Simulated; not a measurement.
System: CsCl-type MnPd. Method: PBE-D3(BJ) (PAW).

Run with plane-wave cutoff 520 eV, spin-polarised with parallel moments, scalar-relativistic PAW data made under PBE.

Computed at the level's own relaxed cell.

### Question
Estimate the lattice parameter a that the calculation returns.

### Answer

- lattice parameter a = 3.085 Å

Note: the magnetic order was assumed, not searched for or taken from measurement; a distance lies near a switch of the dispersion term, which can move the cell; the relaxation could not lower the start's symmetry, so the cell can be a saddle point above a distorted one; the volume lies 6 % below that of the published cell.

Computed values are for the static lattice.

Computing time: very roughly 70 core-seconds.
